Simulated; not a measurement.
**Worked example: self-consistent single point of Hf3N4 (I-43d, 14 atoms in the cell) in the unnamed code**

Method: PBE0, PAW files made with PBE (plane waves; the unnamed code).

Input:

Unnamed-code input:
```yaml
crystal:
  lattice:
    - [-3.292749, 3.292749, 3.292749]
    - [3.292749, -3.292749, 3.292749]
    - [3.292749, 3.292749, -3.292749]
  atoms:
    - { symbol: Hf, position: [0.875000, 0.250000, 0.125000] }
    - { symbol: Hf, position: [0.750000, 0.375000, 0.625000] }
    - { symbol: Hf, position: [0.625000, 0.750000, 0.375000] }
    - { symbol: Hf, position: [0.250000, 0.125000, 0.875000] }
    - { symbol: Hf, position: [0.125000, 0.875000, 0.250000] }
    - { symbol: Hf, position: [0.375000, 0.625000, 0.750000] }
    - { symbol: N, position: [0.500000, 0.000000, 0.633660] }
    - { symbol: N, position: [0.000000, 0.133660, 0.500000] }
    - { symbol: N, position: [0.866340, 0.866340, 0.866340] }
    - { symbol: N, position: [0.133660, 0.500000, 0.000000] }
    - { symbol: N, position: [0.000000, 0.633660, 0.500000] }
    - { symbol: N, position: [0.500000, 0.000000, 0.133660] }
    - { symbol: N, position: [0.633660, 0.500000, 0.000000] }
    - { symbol: N, position: [0.366340, 0.366340, 0.366340] }
basis:
  ecutwfc: 420.0
kpoints:
  mp_grid: { grid: [3, 3, 3] }
hamiltonian:
  xc: pbe0
  pseudopotentials: { paw: { folder: ./paw }, kind: paw }
scf:
  occupations: { method: fixed }
output:
  forces: true
  eigenvalues: true
  stress: true
```

The program printed (abridged):

```
WARN output.stress: scf.convergence.dr2_threshold = 1e-7 eV (the SCF's general default) is looser than the 1.4e-9 eV advised for a printed stress (1e-10 eV for …
WARN output.stress: scf.exx.energy_threshold = 1e-6 eV is looser than the 1.4e-7 eV advised for a stress under a hybrid functional (1e-8 eV for each atom of …
WARN dft: RAYON_NUM_THREADS=1 ignored (pool sized by the plan → 1); use --threads N
Pseudopotentials: kind: paw
Pseudopotential: Hf, paw, valence charge 26
Pseudopotential: N, paw, valence charge 5
davidson cushion auto → on  (no smearing: the cushion is to keep the highest requested band from converging to the state above it …
Crystal: 14 atoms, lattice volume = 142.803 Å³
Basis set: ecut = 420 eV, 2779 PW (Γ), exchange–correlation on 80×80×80 points (8 copies of the dense FFT grid, shifted against one another)
Bands: 118, of which v1, the nominal top of the filled ones, is band 98 counted from 1 (97 counted from 0)
Symmetry: 24 space group operations
Space group: I-43d (ITA 220), of the structure as read, at distance tolerance 5.2e-5 Å
k-points: 4 of 27 (time reversal used)
PAW frozen core: Hf, regenerated for the run's functional, and the local potential with it
PAW frozen core: N, regenerated for the run's functional, and the local potential with it
Initial density: superposition of atomic densities (chi_scale 0.1, normalization cell, long waves kept (reshape's long-wave potential 0.00 eV rms))
Initial wavefunctions: pseudopotential atomic-orbital guess
Eigensolver: davidson
Functional: x = pbe(κ = 0.804, μ = 0.2195149727645171), c = pbe(β = 0.06672455060314922), warm-up for x = 0.75 pbe(κ = 0.804, μ = 0.2195149727645171) + 0.25 exact, c = pbe(β = 0.06672455060314922)
   [... inner SCF lines left out ...]
SCF 1 stopped early in 6 iterations: F = -97425.819400 eV  dr2 = 1.17e-5
Functional: x = 0.75 pbe(κ = 0.804, μ = 0.2195149727645171) + 0.25 exact, c = pbe(β = 0.06672455060314922)
Exchange kernel: α = 0.2500, full range, Wigner–Seitz truncation, v(0) = 8525.6903 eV·Å³, q-mesh 3×3×3, nearest image of the exchange supercell L = 17.11 Å, …
SCF 2 stopped early in 7 iterations: F = -97414.481440 eV  dr2 = 1.94e-5
hybrid outer 1: dexx = +1.313e-1 eV, tail = 6.15e-3 eV
Exchange kernel: α = 0.2500, full range, Wigner–Seitz truncation, v(0) = 8525.6903 eV·Å³, q-mesh 3×3×3, nearest image of the exchange supercell L = 17.11 Å, …
SCF 3 converged in 8 iterations: F = -97414.479906 eV  dr2 = 2.21e-10
hybrid outer 2: dexx = +1.178e-5 eV, tail = 1.10e-6 eV, Δε = 1.00e-2 eV (about 4.98e-4 eV left of the loop's levels), ΔF = 1.40e-3 eV/Å (tail 9.93e-4)
Exchange kernel: α = 0.2500, full range, Wigner–Seitz truncation, v(0) = 8525.6903 eV·Å³, q-mesh 3×3×3, nearest image of the exchange supercell L = 17.11 Å, …
SCF 4 converged in 2 iterations: F = -97414.479907 eV  dr2 = 2.73e-9
hybrid outer 3: dexx = +1.067e-8 eV, tail = 7.14e-9 eV, Δε = 9.75e-5 eV (about 1.78e-5 eV left of the loop's levels), ΔF = 3.43e-5 eV/Å (tail 3.27e-5)
hybrid SCF converged: 3 outer / 17 inner (+6 warm-up), last move |dexx| = 1.07e-8 eV, tail = 7.14e-9 eV
Stability not checked (fock_operator)
Free energy (F): -97414.479907 eV
Frozen-core exchange: fock
Harris-Foulkes:  -97414.479907 eV  (|F-HF|=2.62e-10)
Internal energy: -97414.479907 eV  (E = F + TS)
E sigma→0 (E₀):  -97414.479907 eV
Fermi energy:    19.958949 eV
--- Per-component energies (eV) ---
  E_band       = 351.368908
  E_kinetic    = 3482.252494
  E_local      = -35465.429119  (includes V_loc(G=0)·N_el)
  E_nonlocal   = 569.028784
  E_hartree    = 17467.365390
  E_xc         = -1603.628781
  E_vxc        = -1653.657416  (∫ρ·V_xc dr)
  E_exx        = -884.401956  (= α·E_x^exact, valence–valence)
  E_paw        = -46736.197250  (= ΣΔE_a)
  E_vpaw       = 253.241307  (= ΣTr[D̂ρ^β])
  E_aug_tail   = 0.007078  (compensation charges beyond the density's cutoff)
  E_ewald      = -34249.979468
  E_core_change = 6.502921  (= ΣΔE_core)
  E_smearing   = -0.000000  (= −TS)
  E_closure    = 0.000001  (closes the sum)
  Σ components = -97414.479907   (vs F -97414.479907, Δ=0.00e0)
--- Forces (eV/Å), atoms counted from 1 ---
  atom   1  Hf    -0.00000000     0.00000000     0.00000000
  atom   2  Hf    -0.00000000    -0.00000000    -0.00000000
  atom   3  Hf    -0.00000000     0.00000000     0.00000000
  atom   4  Hf    -0.00000000     0.00000000    -0.00000000
  atom   5  Hf    -0.00000000     0.00000000     0.00000000
  atom   6  Hf    -0.00000000    -0.00000000    -0.00000000
  atom   7  N      0.16689640     0.16689640    -0.16689640
  atom   8  N      0.16689640    -0.16689640     0.16689640
  atom   9  N     -0.16689640    -0.16689640    -0.16689640
  atom  10  N     -0.16689640     0.16689640     0.16689640
  atom  11  N      0.16689640    -0.16689640     0.16689640
  atom  12  N      0.16689640     0.16689640    -0.16689640
  atom  13  N     -0.16689640     0.16689640     0.16689640
  atom  14  N     -0.16689640    -0.16689640    -0.16689640
  max |Σ_I F_I| component: 5.55e-17 eV/Å
--- Stress (GPa, compression-positive) ---
       15.906624      -0.000000      -0.000000
        0.000000      15.906624      -0.000000
       -0.000000       0.000000      15.906624
  P = ⅓ Tr σ = 15.9066 GPa (159.066 kbar)
  The stress holds the Pulay correction. Without it, at fixed plane waves, as pw.x and ABINIT print it: P = 15.5087 GPa
--- Band table (eV) ---
  k-point 0: bands = ["-44.5932", "-44.5109", "-44.5109", "-44.5109", "-44.4817", "-44.4817", "-12.5210", "-12.5210", "-12.5210", "-12.4297", "-12.4297", "-12.4297", "-12.3413", "-11.8833", "-11.8833", "-11.8833", "-11.8126", "-11.8126", "-11.5633", [...]
  k-point 1: bands = ["-44.5702", "-44.5270", "-44.5131", "-44.5127", "-44.4845", "-44.4820", "-12.5800", "-12.5782", "-12.4347", "-12.4052", "-12.3264", "-12.2063", "-12.1126", "-12.0701", "-11.9596", "-11.9020", "-11.8637", "-11.7060", "-11.6931", [...]
  k-point 2: bands = ["-44.5385", "-44.5385", "-44.5346", "-44.5139", "-44.4822", "-44.4822", "-12.6047", "-12.4399", "-12.3563", "-12.3563", "-12.2976", "-12.2976", "-12.0915", "-12.0407", "-12.0407", "-12.0235", "-11.7603", "-11.7603", "-11.6839", [...]
  k-point 3: bands = ["-44.5502", "-44.5204", "-44.5140", "-44.5140", "-44.5014", "-44.4899", "-12.4867", "-12.4867", "-12.4747", "-12.3796", "-12.2466", "-12.1027", "-12.1027", "-12.0729", "-11.8959", "-11.8900", "-11.8866", "-11.8866", "-11.7565", [...]
```

The run converged, with 23 iterations in all over 4 SCF loops.

The starting cell comes from a database of computed structures (which also holds hypothetical and non-ambient phases and stackings), without a prior relaxation at this level. Its lattice was rescaled by a random factor within 2.5 % of one. Spin-orbit coupling is off. With a pressure of about 16 GPa the cell is away from its equilibrium volume at this level. The unnamed code's pressure includes its estimate of the finite-basis (Pulay) stress.

Cost on one core of a shared machine: roughly 60 s.
